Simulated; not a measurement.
Adsorption energy and surface dipole of H on the unreconstructed (0001) surface of MoP (top plane P), one in a 2x2 cell, started at the site 'bridge P-P (span 3.2 Å)' and held there by symmetry (1.73 Å from each of two P atoms, so possibly a saddle point), worked from the runs' numbers; total energies count from the potentials' own zero.

Level of theory: RPBE, at the PBE geometry (plane waves to 420 eV, PAW).

Model: 29-atom slab, 9.6 Å thick at the start under the adsorbate (thin: gaps and levels are the slab's own), 5x5x1 mesh, Fermi-Dirac 0.1 eV, dipole correction, single point; on the structure that PBE left; no spin, no spin-orbit, no U, no dispersion correction.

```tsv
quantity	value
slab with the adsorbate	-71725.531 eV
clean slab, same cell and mesh	-71709.846 eV
reference, ½ H2(g)	-16.036 eV
area of the cell	36.42 Å²
shift of the top vacuum level on adsorption	-0.029 eV
```

What is the adsorption energy against this reference?

E(slab + adsorbate) − E(slab) − E(reference) = 0.35 eV, so H at this bridge site is less stable than in the reference (a site off the bridge, such as atop one P, may lie lower), at a coverage of 2.75 a nm².
